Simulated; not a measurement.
**BeSe, response to strain**

Start from BeSe in the zinc blende structure (space group F-43m, No. 216).

```
BeSe
1.0
    0.00000     2.58878     2.58878
    2.58878     0.00000     2.58878
    2.58878     2.58878     0.00000
Be Se
1 1
Direct
  0.00000   0.00000   0.00000
  0.25000   0.25000   0.25000
```

Cartesian axes are those of the cell as printed.

Strains are applied to the cell and any free atomic positions relax; under biaxial strain the out-of-plane vector relaxes too.

Calculations: PBE, no spin-orbit coupling.

Notes on the quantities. in-plane stress: mean in-plane stress (compression positive).

```csv
variant,band gap,in-plane stress,out-of-plane strain
base,2.67 eV,–,–
"biaxial strain −3.00 %, plane normal [001], relaxed out of plane",2.36 eV,+4.7 GPa,+2.26 %
"biaxial strain −2.50 %, plane normal [001], relaxed out of plane",2.42 eV,+3.8 GPa,+1.89 %
"biaxial strain −2.00 %, plane normal [001], relaxed out of plane",2.47 eV,+3.0 GPa,+1.52 %
"biaxial strain −1.00 %, plane normal [001], relaxed out of plane",2.58 eV,+1.4 GPa,+0.77 %
"biaxial strain −0.50 %, plane normal [001], relaxed out of plane",2.63 eV,+0.7 GPa,+0.39 %
"biaxial strain +0.50 %, plane normal [001], relaxed out of plane",2.62 eV,-0.7 GPa,-0.38 %
"biaxial strain +2.00 %, plane normal [001], relaxed out of plane",2.46 eV,-2.6 GPa,-1.56 %
"biaxial strain +2.50 %, plane normal [001], relaxed out of plane",2.41 eV,-3.2 GPa,-1.96 %
"biaxial strain +3.00 %, plane normal [001], relaxed out of plane",2.37 eV,-3.7 GPa,-2.36 %
```

Stability against distortions was not tested.
